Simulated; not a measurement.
Adsorption energy and surface dipole of Br on the 1x1 (100) surface of rock-salt TiC (cut with top plane C + Ti), one in a 2x2 cell, started at the site 'top Ti', worked from the runs' numbers; total energies count from the potentials' own zero.

Host crystal: rock-salt TiC, a metal or without a clear band gap (PBE).

The numbers are results of PBE (plane waves to 420 eV, PAW), not measurements.

Model: 33-atom slab, 6.6 Å thick at the start under the adsorbate (thin: gaps and levels are the slab's own), 5x5x1 mesh, Fermi-Dirac 0.1 eV, dipole correction, 16 atoms held, the rest relaxed; held to the start's symmetry, so lower structures may exist; no spin, no spin-orbit, no U, no dispersion correction. At the end it is bonded to Ti. In PBE it is, or lies within 0.03 eV of, the lowest of the starts that converged.

```
quantity                                                            value
----------------------------------------------------------  -------------
slab with the adsorbate                                     -46812.218 eV
clean slab, same cell and mesh                              -44028.594 eV
reference, ½ Br2(g)                                          -2783.051 eV
area of the cell                                                 37.55 Å²
change of the step from the bottom to the top vacuum level       1.801 eV
```

What is the adsorption energy against this reference?

E(slab + adsorbate) − E(slab) − E(reference) = -0.57 eV, so in this state the adsorbate is more stable than in the reference, at a coverage of 2.66 a nm².

What dipole does adsorption add to the slab along the outward normal (Helmholtz relation, ε₀ = 0.005526 e/(V·Å))?

p = −ε₀·A·ΔV = -0.374 e·Å = -1.80 D; its negative end points to the vacuum, which raises the vacuum level.
